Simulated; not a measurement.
Start from GaSb in the zinc blende structure (space group F-43m, No. 216).

```
GaSb
1.0
    0.00000     3.05573     3.05573
    3.05573     0.00000     3.05573
    3.05573     3.05573     0.00000
Ga Sb
1 1
Direct
  0.00000   0.00000   0.00000
  0.25000   0.25000   0.25000
```

Cartesian axes are those of the cell as printed.

The values are results of PBEsol (PAW, no SOC), not measurements.

Before the change:

The pressure comes out as 0.0 GPa.

Now apply this change: biaxial strain +0.42 %, plane normal [111], relaxed out of plane (Cartesian); in-plane vectors clamped, the third vector and the atoms free.

**Question.** What does the calculation give for the pressure, valley order and energy relative to the base after the change?

**Answer.** The pressure (mean of the normal stresses, compression positive) goes from zero to -0.3 GPa; the valley order (the lowest conduction-band minima on the path, energy above the VBM, named in the base's zone) is Γ 0.03 eV (a p-like level, as the bands are inverted here); L along [111] 0.28 eV; L along [1-1-1] 0.35 eV; a point along [001], about 0.9 Å⁻¹ from Γ 0.80 eV; the energy goes up by 0.4 meV/atom.

Spin-orbit coupling, missing from the scalar runs, can matter with Sb. Stability against distortions was not tested. All final runs are without spin polarisation. PBEsol all but closes the gap of unstrained GaSb, which in reality is a semiconductor with a clear gap. Under this strain the s-like level at Γ falls below the top p-like levels, so the 0.03 eV at Γ reflects the strain splitting of the p-like levels and isn't the height of the real s-like conduction valley.
